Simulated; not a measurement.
A calculation on SnS2 (P6₃mc, No. 186; structure not from a measured cell) returned lattice constant a 3.667 Å, lattice parameter c 11.644 Å, equilibrium volume per atom 22.60 Å³/atom, formation enthalpy -0.448 eV/atom.

Task: Which level of theory produced these numbers?
A) PBE-D4
B) LDA
C) PBE
D) PBEsol

Result: A, PBE-D4

The others give: LDA 3.631 Å, 11.427 Å, 21.74 Å³/atom, -0.427 eV/atom; PBE 3.702 Å, 13.842 Å, 27.39 Å³/atom, -0.399 eV/atom; PBEsol 3.651 Å, 12.168 Å, 23.41 Å³/atom, -0.423 eV/atom.

Unless a cell is named, each level is at its own relaxed cell (LDA 21.74, PBE 27.39, PBE-D4 22.60, PBEsol 23.41 Å³/atom).

Caveats: the relaxation could not lower the start's symmetry, so the cell can be a saddle point above a distorted one (LDA, PBE, PBEsol, PBE-D4). The program's density-functional and Hartree–Fock values are scalar-relativistic unless marked +SOC, with PAW data made under PBE.
